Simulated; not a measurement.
PbI2 monolayer (PbI2 octahedral (1T)), on its own PBE lattice.

```xyz
3
Lattice="4.5500 0.0000 0.0000 -2.2750 3.9404 0.0000 0.0000 0.0000 21.7400" Properties=species:S:1:pos:R:3 pbc="T T T"
I      2.2750     1.3135     8.9646
Pb     0.0000     0.0000    10.8700
I      0.0000     2.6270    12.7754
```

Values marked by level come from PBE+D3(BJ) (plane waves to 420 eV, PAW); PBE+D3(BJ) with spin-orbit coupling (plane waves to 420 eV, PAW). Geometries and values that name no level are of the first. Values not marked SOC have no spin–orbit coupling. Its k-point mesh 9×9×1, Fermi–Dirac width 0.01 eV.

All levels ran on one geometry.

| level | mesh | gap (eV) |
|---|---|---|
| PBE | 9×9×1 | 2.59 |
| PBE+SOC | 9×9×1 | 1.81 |
